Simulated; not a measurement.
KF: strain along the normal

KF (rock salt, Fm-3m, 19.911 Å³/atom at rest) under an equal strain ε in the (111) plane with the normal axis free, as in a coherent film. PBE in a plane-wave DFT program (PAW, default set), 420 eV, 11×11×11 Γ-centred mesh, Fermi-Dirac smearing 0.05 eV; ions are relaxed within the symmetry of each cell.

Here s stands for strain and y for normal strain.

| strain (%) | normal strain (%) |
|---|---|
| -1.25 | 1.04 |
| -0.83 | 0.69 |
| -0.42 | 0.35 |
| 0.00 | 0.00 |
| 0.42 | -0.35 |
| 0.83 | -0.69 |
| 1.25 | -1.05 |
| 2.50 | ? |

Q: Using a straight line, estimate the missing y at s = 2.50 from the other rows, showing the fit.

A: Means: s 0, y -0.001. About the means, the sum of products is -4.0519 and the sum of squares of s is 4.8556; the slope is their ratio. Least squares gives y = -0.001 - 0.8345·s. Residuals (row less fit): -0.002, -0.002, 0.001, 0.001, 0.001, 0.004, -0.006; standard error 0.003 (degrees of freedom: 5). The slope, -0.83 ± 0.00, is the elastic response of the normal axis. At the withheld row, y = -0.001 - 0.8345 × 2.50 = -2.087%. The calculation gives -2.12%, 0.033% below the prediction (1.0 % of the range of y in the table). The row lies outside the fitted rows, so this is an extrapolation. The fitted rows scatter only by rounding.

Rows are the converged runs of the series near zero and its far end; series whose fitted rows scatter by over a few per cent of the range, as at a crossing or softening among them, aren't shown in this form. Most that stay on the fit to the last digits aren't either.
